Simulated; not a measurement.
## PtS2: stress against strain

PtS2 (1T layered, P-3m1, 16.029 Å³/atom at rest, c along z) under an equal strain ε in the (0001) plane with the normal axis free, as in a coherent film. PBEsol-D3(BJ) in a plane-wave DFT program (PAW, default set), 420 eV, 19×19×13 Γ-centred mesh, Fermi-Dirac smearing 0.10 eV; ions are relaxed within the symmetry of each cell. This level pulls the layers too close together: c is 4.38 Å at rest, well short of the measured value, so the stresses belong to this collapsed cell. Stress is positive for a compressed cell.

Here s stands for strain and y for stress xx.

```
strain (%)  stress xx (GPa)
----------  ---------------
-1.50                  4.44
-1.00                  2.94
-0.50                  1.46
0.00                   0.00
0.50                  -1.43
1.00                  -2.83
1.50                  -4.20
3.00                      ?
```

Taking a straight line for y over the 7 complete rows: Means: s 0, y 0.054. About the means, the sum of products is -20.175 and the sum of squares of s is 7.0000; the slope is their ratio. Least squares gives y = 0.054 - 2.8821·s. Residuals (row less fit): 0.063, 0.004, -0.035, -0.054, -0.043, -0.002, 0.069; standard error 0.054 (degrees of freedom: 5). The slope gives the biaxial elastic modulus of this plane = 288 ± 2 GPa.

**Question.** Estimate the missing y (s = 3.00); what did the run itself give?

**Answer.** y = 0.054 - 2.8821 × 3.0 = -8.592 GPa. The calculation gives -8.09 GPa, 0.502 GPa above the prediction (4.0 % of the range of y with this row included). The row lies outside the fitted rows, so this is an extrapolation. From the scatter of the fitted rows alone, a prediction at this place has a standard error of 0.085 GPa, so the miss is 5.9 times that.

One order more, fitted to all 13 runs of the series, follows each within 0.04, so the miss is the next term of a smooth law. This level leaves no gap over 0.05 eV at strain -1.50, -1.00, -0.50, 0.00, 0.50, 1.00, 1.50, 3.00, whereas real PtS2 is a semiconductor. Rows are the converged runs of the series near zero and its far end; series whose fitted rows scatter by over a few per cent of the range, as at a crossing or softening among them, aren't shown in this form. Most that stay on the fit to the last digits aren't either.
